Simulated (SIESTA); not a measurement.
**Short convergence ladders for Tl (P-3m1, 2 atoms in the cell)**

```yaml
crystal:
  lattice:
    - [1.72481, -2.98746, 0.00000]
    - [1.72481, 2.98746, 0.00000]
    - [0.00000, 0.00000, 5.50344]
  atoms:
    - { symbol: Tl, position: [0.33333, 0.66667, 0.25909] }
    - { symbol: Tl, position: [0.66667, 0.33333, 0.75000] }
```

Base method: GGA PBE, numerical atomic orbitals DZP, PseudoDojo PBE standard norm-conserving potentials (rewritten from UPF to PSML) (SIESTA).

Base settings: XC.functional = GGA; XC.authors = PBE; potentials = PseudoDojo PBE standard; PAO.BasisSize = DZP; PAO.EnergyShift = 0.01 Ry; MeshCutoff = 300 Ry; kgrid.MonkhorstPack = 4 4 2; OccupationFunction = MP; OccupationMPOrder = 0; ElectronicTemperature = 100 meV.

**The cutoff of the real-space grid**

The second cell is the first with its lattice scaled by 0.98.

The k-mesh stays at the base's, so the ladder's end is converged at best in this setting alone.

Only quantities that move along the ladder and can be compared are tabulated.

| MeshCutoff | free energy less the last step's (meV/atom) | energy of the compressed cell less the first (meV/atom) | pressure (GPa) |
|---|---|---|---|
| 105 Ry (118 Ry used) | -20.80 | 68.85 | 5.10 |
| 120 Ry (124 Ry used) | -18.90 | 66.95 | 5.08 |
| 165 Ry (178 Ry used) | -6.95 | 67.47 | 4.97 |
| 270 Ry (279 Ry used) | -1.92 | 66.73 | 4.92 |
| 300 Ry (317 Ry used) | -1.40 | 66.87 | 4.93 |
| 360 Ry (374 Ry used) | -0.70 | 66.77 | 4.92 |
| 720 Ry (739 Ry used) | 0.00 | 66.68 | 4.91 |

Coarsest MeshCutoff that holds the pressure within 0.05 GPa of the last step, with all finer ones: 270 Ry (279 Ry used); the step before is off by 0.06 GPa.

Coarsest MeshCutoff that holds the energy of the compressed cell less the first within 1 meV/atom of the last step, with all finer ones: 120 Ry (124 Ry used); the step before is off by 2.2 meV/atom.

Coarsest MeshCutoff that holds the free energy within 5 meV/atom of the last step, with all finer ones: 270 Ry (279 Ry used); the step before is off by 6.9 meV/atom.

The energy difference between the two cells stays within 1 meV/atom of the last step's from 120 Ry on, the total only from 360 Ry on: much of the error is common to both cells and cancels.

**The cutoff for other potential files**

Level: DFT, GGA PBE, numerical atomic orbitals DZP, PseudoDojo PBE stringent norm-conserving potentials (rewritten from UPF to PSML).

In this ladder: pseudopotentials = PseudoDojo PBE stringent.

The second cell is the first with its lattice scaled by 0.98.

The k-mesh stays at the base's, so the ladder's end is converged at best in this setting alone.

Only quantities that move along the ladder and can be compared are tabulated.

```tsv
MeshCutoff	free energy less the last step's (meV/atom)	energy of the compressed cell less the first (meV/atom)	pressure (GPa)	largest difference of a force vector from the last step's (eV/Å)
135 Ry (146 Ry used)	-28.34	-26.60	-3.70	0.022
165 Ry (178 Ry used)	-23.57	-27.17	-3.74	0.001
210 Ry (210 Ry used)	-8.32	-29.72	-3.94	0.001
255 Ry (266 Ry used)	-6.79	-30.12	-3.95	0.004
300 Ry (317 Ry used)	-4.44	-30.11	-3.99	0.004
360 Ry (374 Ry used)	-1.95	-30.58	-3.96	0.008
450 Ry (473 Ry used)	-0.89	-30.37	-3.98	0.007
600 Ry (713 Ry used)	0.00	-30.38	-3.98	0.000
```

Coarsest MeshCutoff that holds the forces within 0.02 eV/Å of the last step, with all finer ones: 165 Ry (178 Ry used); the step before is off by 0.022 eV/Å.

Coarsest MeshCutoff that holds the free energy within 5 meV/atom of the last step, with all finer ones: 300 Ry (317 Ry used); the step before is off by 6.8 meV/atom.

Coarsest MeshCutoff that holds the pressure within 0.05 GPa of the last step, with all finer ones: 210 Ry (210 Ry used); the step before is off by 0.24 GPa.

The energy difference between the two cells stays within 1 meV/atom of the last step's from 210 Ry on, the total only from 450 Ry on: much of the error is common to both cells and cancels.

On the base run: the starting cell has typed, rounded lattice constants, without a prior relaxation at this level. Its lattice was rescaled by up to half a per cent. One atom was moved a little off its site on purpose. Values carry the incompleteness of an atom-centred basis. The DZP orbitals are generated anew from each potential file, so the change in pressure from about 5 GPa (standard) to about -4 GPa (stringent) mixes basis and potential, and neither value is converged in the basis. In the base run, with a pressure of about 5 GPa the cell is away from its equilibrium volume at this level. Without a gap this mesh is coarse (it stands for a supercell whose shortest vector is 11 Å).

Left out of this page: 1 run of the series outside the window shown, repeating another row's setting, or not comparable.
